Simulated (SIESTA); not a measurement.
A working SIESTA input for NaNbO₃ (Pnma, 20 atoms in the cell) (DFT, GGA PBE, numerical atomic orbitals DZP, PseudoDojo PBE standard norm-conserving potentials (rewritten from UPF to PSML)):

```
# files in the folder: Na.psml Nb.psml O.psml (PseudoDojo PBE standard)
SystemName  NaNbO3
SystemLabel siesta

NumberOfAtoms                20
NumberOfSpecies              3
%block ChemicalSpeciesLabel
  1 11 Na
  2 41 Nb
  3 8 O
%endblock ChemicalSpeciesLabel
LatticeConstant              1.0 Ang
%block LatticeVectors
     5.611540000    0.000000000    0.000000000
     0.000000000    7.909480000    0.000000000
     0.000000000    0.000000000    5.562820000
%endblock LatticeVectors
AtomicCoordinatesFormat      ScaledCartesian
%block AtomicCoordinatesAndAtomicSpecies
     5.524168322    1.977370000    2.776848488  1
     0.087371678    5.932110000    2.785971512  1
     2.893141678    5.932110000    5.558258488  1
     2.718398322    1.977370000    0.004561512  1
     2.805770000    0.000000000    2.781410000  2
     0.000000000    0.000000000    0.000000000  2
     0.000000000    3.954740000    0.000000000  2
     2.805770000    3.954740000    2.781410000  2
     0.063803210    1.977370000    5.208690879  3
     5.547736790    5.932110000    0.354129121  3
     2.741966790    5.932110000    2.427280879  3
     2.869573210    1.977370000    3.135539121  3
     4.011016561    0.257611764    1.188162724  3
     1.600523439    7.651868236    4.374657276  3
     4.406293439    7.651868236    3.969572724  3
     1.205246561    0.257611764    1.593247276  3
     1.205246561    3.697128236    1.593247276  3
     4.406293439    4.212351764    3.969572724  3
     1.600523439    4.212351764    4.374657276  3
     4.011016561    3.697128236    1.188162724  3
%endblock AtomicCoordinatesAndAtomicSpecies

XC.functional                GGA
XC.authors                   PBE
PAO.BasisSize                DZP
PAO.EnergyShift              0.005 Ry
MeshCutoff                   350 Ry
%block kgrid.MonkhorstPack
    3   0   0  0.0
    0   2   0  0.0
    0   0   3  0.0
%endblock kgrid.MonkhorstPack
OccupationFunction           FD
ElectronicTemperature        116.05 K

MaxSCFIterations             150
SCF.Mixer.Method             Pulay
SCF.Mixer.Weight             0.25
SCF.Mixer.History            8
SCF.DM.Tolerance             1.0E-05
Diag.ParallelOverK           true
WriteForces                  true
```

The run converged in 14 iterations: free energy E − TS -17169.9645 eV; top of the valence band (on the code's own zero) -7.28 eV; gap on the k-point mesh 1.62 eV; pressure -0.42 GPa; largest force (vector length) 0.086 eV/Å. Each of these slips is then made, one at a time:

(1)
```diff
+Spin                         spin-orbit
+%block DM.InitSpin
+  1 0.00 0.00 0.00
+  2 0.00 0.00 0.00
+  3 0.00 0.00 0.00
+  4 0.00 0.00 0.00
+  5 0.00 0.00 0.00
+  6 0.00 0.00 0.00
+  7 0.00 0.00 0.00
+  8 0.00 0.00 0.00
+  9 0.00 0.00 0.00
+  10 0.00 0.00 0.00
+  11 0.00 0.00 0.00
+  12 0.00 0.00 0.00
+  13 0.00 0.00 0.00
+  14 0.00 0.00 0.00
+  15 0.00 0.00 0.00
+  16 0.00 0.00 0.00
+  17 0.00 0.00 0.00
+  18 0.00 0.00 0.00
+  19 0.00 0.00 0.00
+  20 0.00 0.00 0.00
+%endblock DM.InitSpin
```

(2)
```diff
+NetCharge                    -1.0
```

Q: How does each altered input end?

A: 
(1) Spin-orbit coupling with scalar-relativistic potentials. The program stopped before any SCF iteration.

(2) An unintended net charge. The run converged in 14 iterations without an error; against the sound input the pressure goes from -0.42 to -0.11 GPa, the largest force goes from 0.086 to 0.107 eV/Å and no clean gap remains on the mesh (levels overlap or are partly filled), against 1.62 eV before. The full log also holds: “madelung: WARNING: Charged system, but not an atom or molecule.” and “madelung: WARNING: Energy correction terms can not be applied.”.

The starting cell comes from a database of computed structures (which also holds hypothetical and non-ambient phases and stackings), without a prior relaxation at this level. Values carry the incompleteness of an atom-centred basis.

Left out of this page: 4 runs of the series outside the window shown, repeating another row's setting, or not comparable.
